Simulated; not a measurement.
**KBr, response to strain**

Take KBr in the rock salt structure (space group Fm-3m, No. 225; a = 6.549 Å) as the base. Axes: x, y, z lie along the cube axes.

Strains are applied to the cell and any free atomic positions relax; under biaxial strain the out-of-plane vector relaxes too.

Level of theory: Kohn–Sham DFT with the PBEsol functional, run with PAW and 420 eV plane waves, scalar-relativistic without spin-orbit coupling.

| biaxial strain, plane normal [001], relaxed out of plane (%) | out-of-plane strain (%) |
|---|---|
| -3 | 0.81 |
| -2.5 | 0.68 |
| -2 | 0.55 |
| -1.5 | ? |
| -1 | 0.29 |
| -0.5 | 0.16 |
| 0 | 0.00 |

Question: Fit ε⊥ = −νε + γε² (strains in %) to the rows shown and predict the withheld row.

Answer: Least squares on the printed values gives ν = 0.30 (the biaxial Poisson response) and γ = -0.010 (largest residual 0.01 %); this predicts 0.43 %, and the run gives 0.42 %, in agreement.

No phonon test of stability was made.
